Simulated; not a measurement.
V_Cu in CuAl2 (I4/mcm) (start: the Cu site; 48-site cell, 4×4×4 shifted sampling), Cu-rich (Δμ(Cu) = -0.39 eV, bounded by AlCu (P-1); only phases computed here count, gases as isolated molecules at 0 K). The numbers are results of PBE, PAW (plane waves to 420 eV), not measurements. In charge state 0 (not spin-polarised) the formation energy is 0.67 eV. The crystal has 2.24 × 10^22 Cu sites per cm³.

### Question
CuAl2 melts well below 1300 K. As a formal extrapolation, treating the crystal as if it stayed solid, estimate the equilibrium concentration at 1300 K in the dilute limit, leaving out vibrational entropy and degeneracy.

### Answer
kT = 0.1120 eV; c = N exp(−E_f / kT) = 2.24 × 10^22 × exp(−6.0) ≈ 6 × 10^19 cm^-3. An error of 0.2 eV in E_f moves this by a factor of 6.
